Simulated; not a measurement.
## Cl on the 1x1 (0001) surface of corundum (cut with top plane Al), one in a 1x1 cell, started at the site 'top O'

Host crystal: corundum, with a band gap (PBE, scalar-relativistic without spin-orbit coupling).

These are HSE06, at the PBE geometry (plane waves to 420 eV, PAW) values and carry that method's errors.

Slab: 21 atoms, 6.7 Å thick at the start under the adsorbate (thin: gaps and levels are the slab's own); k 4x4x1, smearing 0.01 eV, dipole-corrected; single point; no symmetry held, on the structure that PBE left; spin-polarised, ending with about 1.0 μB a cell; orders that need a larger cell were not tried, no spin-orbit, no U, no dispersion correction. The program's check for a lower electronic state was not made. It is one chosen start, not shown to be the lowest state of the adsorbate.

The adsorption energy against ½ Cl2(g) at the same level is 461 meV and the gap of the slab on its k-mesh comes out as 0.24 eV. The highest filled level below the top vacuum level comes out as 8.99 eV. The change of the step from the bottom to the top vacuum level, against the clean slab comes out as 1.65 eV, the height of the binding atom over the mean of the host atoms within 0.3 Å of the top one comes out as 2.134 Å and the magnetic moment of the cell is 1.00 μB. The nearest host atoms of the binding atom is Al at 2.13 Å, O at 3.28 Å, O at 3.28 Å and the note is in the relaxation the adsorbate left its starting site by 1.7 Å.

A negative adsorption energy means that the adsorbate is more stable on the surface than in its reference.
